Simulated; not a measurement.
Consider CaSe in the rock salt structure (space group Fm-3m, No. 225; a = 5.869 Å). Axes: x, y, z lie along the cube axes.

All numbers come from PBEsol (plane waves to 420 eV, PAW, spin-orbit coupling left out).

Strains are applied to the cell and any free atomic positions relax.

One change was made to it. Results:

The energy increases by 2.5 meV/atom; the band gap falls by 0.11 eV (1.88 eV → 1.77 eV); the valence-band top at Γ (three highest levels, from the VBM) becomes 0.00, -0.11, -0.20 eV (base: 0.00, 0.00, 0.00 eV).

Q: Which change produced these results?
A) tensor shear ε_xy = +1.71 %
B) tensor shear ε_xy = +0.57 %
C) tensor shear ε_xy = +0.29 %
D) tensor shear ε_xy = +1.14 %

A: A, tensor shear ε_xy = +1.71 %. For comparison, the energy relative to the base in the other runs: tensor shear ε_xy = +1.14 % gives +1.1 meV/atom; tensor shear ε_xy = +0.29 % gives +0.1 meV/atom; tensor shear ε_xy = +0.57 % gives +0.3 meV/atom.

No phonon test of stability was made.

The program is a quantum-chemistry and plane-wave code.
